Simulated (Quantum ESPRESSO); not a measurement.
Output of a Quantum ESPRESSO run (abridged):

```
     G-vector sticks info
     --------------------
     sticks:   dense  smooth     PW     G-vecs:    dense   smooth      PW
     Sum         873     433    139                26689     9409    1701

     bravais-lattice index     =            9
     lattice parameter (alat)  =       6.8642  a.u.
     unit-cell volume          =     197.4545 (a.u.)^3
     number of atoms/cell      =            2
     number of atomic types    =            2
     number of electrons       =        16.00
     number of Kohn-Sham states=           12
     kinetic-energy cutoff     =      50.0000  Ry
     charge density cutoff     =     400.0000  Ry
     scf convergence threshold =      1.0E-10
     mixing beta               =       0.7000
     number of iterations used =            8  plain     mixing
     Exchange-correlation= SLA  PZ   NOGX NOGC
                           (   1   1   0   0   0   0   0)

     crystal axes: (cart. coord. in units of alat)
               a(1) = (   0.500000   0.582989   0.000000 )
               a(2) = (  -0.500000   0.582989   0.000000 )
               a(3) = (   0.000000   0.000000   1.047234 )

     reciprocal axes: (cart. coord. in units 2 pi/alat)
               b(1) = (  1.000000  0.857649 -0.000000 )
               b(2) = ( -1.000000  0.857649  0.000000 )
               b(3) = (  0.000000 -0.000000  0.954897 )

     ./ti_lda_v1.4.uspp.F.UPF
     Pseudo is Ultrasoft + core correction, Zval = 12.0
     Using radial grid of  851 points,  6 beta functions with:
     Q(r) pseudized with  6 coefficients,  rinner =    1.000   1.000   1.000
                                                       1.000   1.000

     ./si_lda_v1.uspp.F.UPF
     Pseudo is Ultrasoft + core correction, Zval =  4.0
     Using radial grid of  899 points,  6 beta functions with:
     Q(r) pseudized with  8 coefficients,  rinner =    0.900   0.900   0.900
                                                       0.900   0.900

     atomic species   valence    mass     pseudopotential
     Ti               12.00    47.86700     Ti( 1.00)
     Si                4.00    28.08500     Si( 1.00)

      8 Sym. Ops., with inversion, found

     point group D_2h (mmm)
     there are  8 classes
   Cartesian axes

     site n.     atom                  positions (alat units)
         1        Ti     tau(   1) = (  -0.5000000   0.0000000   0.0000000  )
         2        Si     tau(   2) = (   0.0000000   0.0000000  -0.5236169  )

   Crystallographic axes

     site n.     atom                  positions (cryst. coord.)
         1        Ti     tau(   1) = ( -0.5000000  0.5000000  0.0000000  )
         2        Si     tau(   2) = (  0.0000000  0.0000000 -0.5000000  )

     number of k points=    84  Methfessel-Paxton smearing, width (Ry)=  0.0073
                       cart. coord. in units 2pi/alat
        k(    1) = (   0.0000000   0.0000000   0.0000000), wk =   0.0052083
        k(    2) = (   0.0000000   0.0000000   0.1591494), wk =   0.0104167
        k(    3) = (   0.0000000   0.0000000   0.3182989), wk =   0.0104167
   [... 81 lines left out ...]

     Dense  grid:    26689 G-vectors     FFT dimensions: (  36,  36,  45)

     Smooth grid:     9409 G-vectors     FFT dimensions: (  24,  24,  36)

     Initial potential from superposition of free atoms

     starting charge      14.9994, renormalised to      16.0000

     negative rho (up, down):  6.396E-04 0.000E+00

     Self-consistent Calculation

     iteration #  1     ecut=    50.00 Ry     beta= 0.70
     Davidson diagonalization with overlap

---- Real-time Memory Report at c_bands before calling an iterative solver
           126 MiB given to the printing process from OS
            40 MiB allocation reported by mallinfo(arena+hblkhd)
------------------
     ethr =  1.00E-02,  avg # of iterations =  3.3

     negative rho (up, down):  6.241E-04 0.000E+00

     total energy              =    -128.80965905 Ry
     estimated scf accuracy    <       0.31662632 Ry

     iteration #  2     ecut=    50.00 Ry     beta= 0.70
     Davidson diagonalization with overlap

---- Real-time Memory Report at c_bands before calling an iterative solver
           149 MiB given to the printing process from OS
            48 MiB allocation reported by mallinfo(arena+hblkhd)
------------------
     ethr =  1.98E-03,  avg # of iterations =  4.2

     negative rho (up, down):  4.679E-04 0.000E+00

     total energy              =    -128.72541520 Ry
     estimated scf accuracy    <       1.11313727 Ry

     iteration #  3     ecut=    50.00 Ry     beta= 0.70
     Davidson diagonalization with overlap

---- Real-time Memory Report at c_bands before calling an iterative solver
           149 MiB given to the printing process from OS
            48 MiB allocation reported by mallinfo(arena+hblkhd)
------------------
     ethr =  1.98E-03,  avg # of iterations =  3.6

     negative rho (up, down):  4.393E-04 0.000E+00

     total energy              =    -128.95421851 Ry
     estimated scf accuracy    <       0.04108673 Ry

   [... 5 blocks of this kind left out ...]

     iteration #  9     ecut=    50.00 Ry     beta= 0.70
     Davidson diagonalization with overlap

---- Real-time Memory Report at c_bands before calling an iterative solver
           149 MiB given to the printing process from OS
            50 MiB allocation reported by mallinfo(arena+hblkhd)
------------------
     ethr =  1.02E-10,  avg # of iterations =  2.1

     negative rho (up, down):  4.285E-04 0.000E+00

     total energy              =    -128.95903239 Ry
     estimated scf accuracy    <          4.0E-09 Ry

     iteration # 10     ecut=    50.00 Ry     beta= 0.70
     Davidson diagonalization with overlap

---- Real-time Memory Report at c_bands before calling an iterative solver
           150 MiB given to the printing process from OS
            50 MiB allocation reported by mallinfo(arena+hblkhd)
------------------
     ethr =  2.53E-11,  avg # of iterations =  2.6

     negative rho (up, down):  4.285E-04 0.000E+00

     End of self-consistent calculation

          k = 0.0000 0.0000 0.0000 (  1155 PWs)   bands (ev):

   -43.0440 -19.7617 -19.3344 -19.2453   1.4287  10.6788  11.4754  11.9417
    14.7111  15.3454  15.9113  18.2167

     occupation numbers
     1.0000   1.0000   1.0000   1.0000   1.0000   1.0000   1.0000   1.0000
    -0.0000  -0.0000  -0.0000  -0.0000

          k = 0.0000 0.0000 0.1591 (  1162 PWs)   bands (ev):

   -43.0435 -19.7728 -19.3339 -19.2449   1.6878   9.2228  12.0103  12.4839
    14.3659  15.1543  15.9302  18.9333

     occupation numbers
     1.0000   1.0000   1.0000   1.0000   1.0000   1.0000   1.0000   1.0000
    -0.0000  -0.0000  -0.0000  -0.0000

   [... 82 blocks of this kind left out ...]

     the Fermi energy is    13.0811 ev

!    total energy              =    -128.95903239 Ry
     estimated scf accuracy    <          1.1E-12 Ry
     smearing contrib. (-TS)   =      -0.00006034 Ry
     internal energy E=F+TS    =    -128.95897205 Ry

     The total energy is F=E-TS. E is the sum of the following terms:
     one-electron contribution =     -46.54875363 Ry
     hartree contribution      =      30.01125216 Ry
     xc contribution           =     -22.34613177 Ry
     ewald contribution        =     -90.07533881 Ry

     convergence has been achieved in  10 iterations

     negative rho (up, down):  4.285E-04 0.000E+00

     Forces acting on atoms (cartesian axes, Ry/au):

     atom    1 type  1   force =     0.00000000    0.00000000    0.00000000
     atom    2 type  2   force =     0.00000000    0.00000000    0.00000000

     Total force =     0.000000     Total SCF correction =     0.000000

     negative rho (up, down):  4.285E-04 0.000E+00
          total   stress  (Ry/bohr**3)                   (kbar)     P=      -76.45
  -0.00047175   0.00000000   0.00000000          -69.40        0.00        0.00
  -0.00000000  -0.00059801   0.00000000           -0.00      -87.97        0.00
   0.00000000   0.00000000  -0.00048936            0.00        0.00      -71.99

   JOB DONE.
```

Problem. Write an input that gives this output.

Solution. Other spellings and defaults could give the same log, and not every line can be read from it. The input that was run (DFT, LDA (PZ), plane waves, GBRV 1.5 ultrasoft (LDA) pseudopotentials):

```fortran
&control
 calculation = 'scf'
 outdir = './tmp/'
 pseudo_dir = './'
 verbosity = 'high'
 tprnfor = .true.
 tstress = .true.
/
&system
 ibrav = 9
 A = 3.63236000
 B = 4.23525000
 C = 3.80393000
 nat = 2
 ntyp = 2
 ecutwfc = 50
 ecutrho = 400
 occupations = 'smearing'
 smearing = 'methfessel-paxton'
 degauss = 0.0073499
/
&electrons
 conv_thr = 1.0d-10
/
ATOMIC_SPECIES
Ti    47.8670  ti_lda_v1.4.uspp.F.UPF
Si    28.0850  si_lda_v1.uspp.F.UPF
ATOMIC_POSITIONS crystal
Ti   -0.50000000    0.50000000    0.00000000
Si    0.00000000    0.00000000   -0.50000000
K_POINTS automatic
8 8 6  0 0 0
```

The starting cell comes from a database of computed structures (which also holds hypothetical and non-ambient phases and stackings), without a prior relaxation at this level. Spin polarisation is off. With a pressure of about -8 GPa the cell is away from its equilibrium volume at this level.
